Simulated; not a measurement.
ZnSe (F-43m), r2SCAN with spin-orbit coupling, rigid bands. Band gap 1.75 eV, N_c = 1.20e18 cm⁻³ and N_v = 2.77e19 cm⁻³ at 300 K, conductivity masses of 0.133 mₑ (electrons) and 0.682 mₑ (holes). Take k_BT = 0.02585 eV.

Task: A film of it is 3 nm thick. Estimate the confinement energies in an infinite well.

Result: ħ²π²/(2m t²) = 0.376 eV·nm²/(m/mₑ × t²) gives 314 meV for electrons and 61.3 meV for holes, so the gap would widen to about 2.13 eV. Finite barriers and nonparabolic bands lower this, and with several valleys or bands the heaviest mass along the normal sets the lowest level, not this average.

Task: Find the intrinsic carrier density and the intrinsic Fermi level.

Result: n_i = √(N_c N_v) exp(−E_g/2k_BT) = 5.77e18 × exp(−33.85) = 1.2e4 cm⁻³. The level lies (k_BT/2) ln(N_v/N_c) = 41 meV from mid-gap (positive towards the conduction band). Each 0.1 eV added to the gap lowers n_i by a factor of 6.9.

Task: What thermal injection velocity √(2k_BT/πm) limits a ballistic channel?

Result: 1.48e7 cm/s for electrons and 6.51e6 cm/s for holes, a ratio of √(m_h/m_e) = 2.26, for dilute carriers.

Rigid bands with the computed gap; masses take one relaxation time for all states.
